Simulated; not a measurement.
The parent structure is CdGeAs₂ in the chalcopyrite structure (space group I-42d, No. 122).

```xyz
8
Lattice="-2.9368 2.9368 5.6132 2.9368 -2.9368 5.6132 2.9368 2.9368 -5.6132" Properties=species:S:1:pos:R:3 pbc="T T T"
Cd     0.0000     0.0000     0.0000
Cd     0.0000     2.9368     2.8066
Ge     0.0000     0.0000     5.6132
Ge     2.9368     0.0000     2.8066
As     1.3275     1.4684     7.0165
As     1.4684    -1.3275     4.2099
As     1.6092     1.4684     1.4033
As     1.4684     4.2643    -1.4033
```

Cartesian axes are those of the cell as printed.

The values are results of LDA (plane waves to 420 eV, PAW, no spin-orbit coupling), not measurements.

Now apply this change: uniaxial strain ε_zz = +1.50 %, all other strain components held at zero, atoms relaxed at fixed cell.

**Question.** Predict the stress tensor and what it implies for the stiffness.

**Answer.** Stress of the strained cell less that of the base (GPa, compression positive):
```
  -0.75    0.00    0.00
   0.00   -0.75    0.00
   0.00    0.00   -1.28
```

Then −Δσ_ii/ε with ε = 0.0150 gives secant stiffness values (nonlinear terms included at this strain): C33 ≈ 85 GPa, C13 ≈ 50 GPa and C23 ≈ 50 GPa.

Stability against distortions was not tested.

The program is a first-principles code.
